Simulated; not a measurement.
zinc blende AlN, (110) cell, strained to SiC -1.0% (AlN held in this type, which need not be the stable form; held in plane at the lattice of SiC strained by -1 %): strain -1.52 and -1.52 % in plane, +0.79 % along the normal after relaxing.

```
CELL_PARAMETERS angstrom
      3.06608     0.00000     0.00000
      0.00000     4.33599     0.00000
      0.00000     0.00000     3.13805
ATOMIC_POSITIONS crystal
  Al 0.00000 0.99829 0.00000
  N  0.50000 0.25171 0.00000
  Al 0.50000 0.49829 0.50000
  N  0.00000 0.75171 0.50000
```

Values marked by level come from PBE (plane waves to 420 eV, PAW); r2SCAN (plane waves to 500 eV, PAW); HSE06 (plane waves to 420 eV, PAW). Geometries and values that name no level are of the first. Spin–orbit coupling is left out; PBE gaps are too small against experiment. Its k-point mesh 10×7×10, Fermi–Dirac width 0.01 eV. HSE06 ran on meshes of its own (7×5×6); its edges and gaps are taken over the mesh and over extra points off it, mostly where PBE has its edges.

All levels ran on one geometry.

```csv
level,mesh,gap (eV),valence edge over the mean potential (eV),conduction edge (eV)
PBE,10×7×10,3.19,3.68,6.87
r2SCAN,10×7×10,3.80,3.42,7.22
HSE06,7×5×6,…,…,…
```

Fill in the missing entries.


- HSE06, gap (eV): 4.42
- HSE06, valence edge over the mean potential (eV): 2.74
- HSE06, conduction edge (eV): 7.16
